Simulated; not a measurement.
Inside the gap of an insulator the Bloch states are evanescent, with a wavenumber k + iκ along the transport direction.

Consider the following.

```
CELL_PARAMETERS angstrom
      4.01340     0.00000     0.00000
      0.00000     4.01340     0.00000
      2.00670     2.00670     2.83790
ATOMIC_POSITIONS crystal
  Al 0.00000 0.00000 0.00000
  As 0.25000 0.75000 0.50000
```

The cell is taken as given.

Transport runs along the normal of the first two printed cell vectors, the (001) plane of the conventional cell.

The gap is the functional's own. No spin-orbit coupling. Mid-gap values are those at the computed energy nearest the middle.

Task: State the band gap and the smallest decay constant κ at mid-gap according to r2SCAN.

Result: Gap 1.81 eV on a 10×10×10 mesh; κ = 0.147 1/Å, at the zone centre.
